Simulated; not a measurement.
Consider a (001) superlattice of 4 unit cells of LaScO3 and 4 of NaNbO3 (both in the cubic perovskite type), in-plane lattice that of NaNbO3; the first cation plane of NaNbO3 is replaced by that of LaScO3, so both interfaces are alike; the cell holds La5O24Sc4Nb4Na3 (LaScO3 and NaNbO3 held in this type, which need not be the stable form; untilted and non-polar, as the cell's symmetry holds it, where a distortion can lie lower).

The numbers are results of PBE (plane waves to 420 eV, PAW), not measurements. No spin–orbit coupling; the runs are not spin-polarised. Its k-point mesh 9×9×1, Fermi–Dirac width 0.05 eV.

Question: Predict its period and gap.

Answer: The period is 32.70 Å and the in-plane lattice vector comes out as 3.976 Å. The strain of bulk LaScO3 held on this lattice, in plane and along the normal is -2.32 %, then +1.17 %. The PBE gap of the superlattice by band count comes out as none or nearly none, so that it is metallic at this level and the band offsets is not given, since the middle of a layer isn't like its bulk (the averaged potential bends, or planes rumple or pair).
